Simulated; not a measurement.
rock salt PbS, (110) cell, on its own PBE lattice.

```yaml
crystal:
  lattice:
    - [4.24939, 0.00000, 0.00000]
    - [0.00000, 6.00528, 0.00000]
    - [0.00000, 0.00000, 4.24939]
  atoms:
    - { symbol: Pb, position: [0.00000, 0.00000, 0.00000] }
    - { symbol: S, position: [0.00000, 0.50000, 0.00000] }
    - { symbol: Pb, position: [0.50000, 0.50000, 0.50000] }
    - { symbol: S, position: [0.50000, 0.00000, 0.50000] }
```

Levels used, each named beside its values: PBE (plane waves to 420 eV, PAW); r2SCAN (plane waves to 500 eV, PAW); PBE with spin-orbit coupling (plane waves to 420 eV, PAW); HSE06 (plane waves to 420 eV, PAW); HSE06 with spin-orbit coupling (plane waves to 420 eV, PAW). Geometries and values that name no level are of the first. Values not marked SOC have no spin–orbit coupling. Its k-point mesh 7×5×7, Fermi–Dirac width 0.01 eV. HSE06 ran on meshes of its own (5×4×5, 4×3×4); its edges and gaps are taken over the mesh and over extra points off it, mostly where PBE has its edges.

All levels ran on one geometry.

```
level       mesh    gap (eV)  valence edge over the mean potential (eV)  conduction edge (eV)
---------  -----  ----------  -----------------------------------------  --------------------
PBE        7×5×7        0.49                                       3.58                  4.07
r2SCAN     7×5×7        0.75                                       3.45                  4.20
HSE06      5×4×5  (withheld)                                 (withheld)            (withheld)
PBE+SOC    7×5×7  under 0.05                                          –                     –
HSE06+SOC  4×3×4  (withheld)                                 (withheld)            (withheld)
```

Question: Some entries are withheld; supply them.

Answer: 
- HSE06, gap (eV): 0.94
- HSE06, valence edge over the mean potential (eV): 3.28
- HSE06, conduction edge (eV): 4.22
- HSE06+SOC, gap (eV): 0.44
- HSE06+SOC, valence edge over the mean potential (eV): 3.27
- HSE06+SOC, conduction edge (eV): 3.71
